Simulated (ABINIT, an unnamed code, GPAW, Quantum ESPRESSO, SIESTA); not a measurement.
## Code comparison for SrMg₆B (Amm2, 8 atoms in the cell)

Self-consistent single point.

```
SrMg6B
1.0
    3.97998     0.00000     0.00000
    0.00000     3.12175     7.81923
    0.00000    -3.12175     7.81923
Sr Mg B
1 6 1
Direct
  0.00000   0.77579   0.77579
  0.00000   0.81243   0.36193
  0.00000   0.36193   0.81243
  0.00000   0.35053   0.35053
  0.50000   0.70786   0.20102
  0.50000   0.20102   0.70786
  0.50000   0.19305   0.19305
  0.50000   0.59736   0.59736
```

Shared settings, as the unnamed code writes them: kpoints.mp_grid.grid = 5 3 3; scf.occupations.method = fermi_dirac; scf.occupations.width = 0.1 eV. Potentials and cutoffs stand in the table.

| code | model | pressure (GPa) | largest force (eV/Å) | cutoff |
|---|---|---|---|---|
| ABINIT | PBEsol, norm-conserving pseudopotentials (PseudoDojo nc-sr-04 PBEsol standard) | -1.06 | 0.090 | 42 Ha |
| Quantum ESPRESSO | PBEsol, SSSP 1.1.2 efficiency (PBE) pseudopotentials | -1.06 | 0.087 | 40 Ry |
| unnamed code | PBEsol, PAW files made with PBE | -1.08 | 0.086 | 420 eV |
| GPAW | PBEsol, GPAW PAW datasets PBEsol (made by gpaw-setup) | – | 0.081 | 950 eV |
| SIESTA | GGA PBEsol, numerical atomic orbitals DZP, PseudoDojo PBEsol standard norm-conserving potentials (rewritten from UPF to PSML) | 0.79 | – | grid 300 Ry |

Size of the force on each atom (eV/Å): Sizes of forces hide their directions.

| code | Sr1 | Mg2 | Mg3 | Mg4 | Mg5 | Mg6 | Mg7 | B8 |
|---|---|---|---|---|---|---|---|---|
| ABINIT | 0.021 | 0.072 | 0.072 | 0.090 | 0.066 | 0.066 | 0.066 | 0.026 |
| Quantum ESPRESSO | 0.021 | 0.076 | 0.076 | 0.087 | 0.061 | 0.061 | 0.065 | 0.028 |
| unnamed code | 0.022 | 0.065 | 0.065 | 0.086 | 0.060 | 0.060 | 0.066 | 0.029 |
| GPAW | 0.013 | 0.066 | 0.066 | 0.081 | 0.057 | 0.057 | 0.065 | 0.030 |

A dash marks a value that a program does not give, or that is left out as unsure.

The spread over the programs that give each value: pressure within 1.87 GPa; largest force within 0.009 eV/Å.

SIESTA uses small atom-centred bases, whose incompleteness enters pressures, forces and empty levels differently from a plane-wave cutoff. The unnamed code's pressure is given at a fixed set of plane waves, as the other plane-wave codes print theirs. The pressure of GPAW is left out: its cutoff lies under the one at which its stress was checked. In the pressure, SIESTA (by 1.85) lies more than 1 GPa from the median of the plane-wave programs.

The shared mesh is coarse (it stands for a supercell whose shortest vector is 19 Å), so the values are not converged in it.

The starting cell comes from a database of computed structures (which also holds hypothetical and non-ambient phases and stackings), without a prior relaxation at this level.

Left out of this page: CP2K (unsound by tests on forces, stress, charge or solver warnings).

Keys are those of the unnamed code.
